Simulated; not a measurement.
Surface: rutile SnO2(110), 1x3 cell, 3 trilayers, lowest trilayer fixed; cell 6.8 x 9.7 Å; about 9 Å thick over the host's atoms, 18 atoms held. Calculation: PBE-D3(BJ) (plane waves to 420 eV, PAW). Sampling: 2x2x1 k points. The slab states were run without spin polarisation. No spin-orbit coupling. Slab thickness, cell and mesh are as stated and are not converged limits. No zero-point or entropy terms are included.

Step: CH4 dissociates at its C-H bond, C on Sn and H on O (to an O site 3.7 Å from the first). Start, atoms near the reaction:

```
atom     x (Å)  y (Å)   z (Å)
------  ------  -----  ------
Sn(2)   -0.003  1.613   9.250
O(3)    -4.651  1.607   9.285
O(4)    -2.132  1.608   9.279
O(18)   -0.003  3.232  10.450
Sn(19)  -3.392  3.231   9.083
Sn(20)  -0.003  4.850   9.249
O(21)   -4.651  4.854   9.286
O(22)   -2.133  4.854   9.283
O(23)    0.001  3.231   7.802
O(24)   -3.394  3.231   7.055
C(a0)   -3.395  3.178  12.087
H(a1)   -2.460  3.257  11.508
H(a2)   -4.334  3.254  11.512
H(a3)   -3.393  4.003  12.808
H(a4)   -3.391  2.211  12.601
```

An image on its path:

| atom | x (Å) | y (Å) | z (Å) |
|---|---|---|---|
| Sn(2) | 0.048 | 1.540 | 9.141 |
| O(3) | -4.627 | 1.598 | 9.362 |
| O(4) | -2.050 | 1.523 | 9.025 |
| O(18) | -0.207 | 3.230 | 10.460 |
| Sn(19) | -3.261 | 3.230 | 9.310 |
| Sn(20) | 0.048 | 4.921 | 9.141 |
| O(21) | -4.627 | 4.862 | 9.361 |
| O(22) | -2.050 | 4.937 | 9.031 |
| O(23) | 0.123 | 3.230 | 7.853 |
| O(24) | -3.406 | 3.231 | 7.145 |
| C(a0) | -2.919 | 3.222 | 11.514 |
| H(a1) | -1.135 | 3.231 | 10.826 |
| H(a2) | -3.975 | 3.269 | 11.777 |
| H(a3) | -2.430 | 4.100 | 11.966 |
| H(a4) | -2.504 | 2.298 | 11.944 |

Which atoms feel the largest forces, and does the image come before the top or after it?


| atom | Fx | Fy | Fz (eV/Å) |
|---|---|---|---|
| H(a1) | 0.66 | 0.00 | -0.03 |
| H(a2) | -0.28 | -0.01 | 0.38 |
| C(a0) | -0.35 | 0.01 | -0.07 |
The image lies after the top, -0.47 eV over the start.
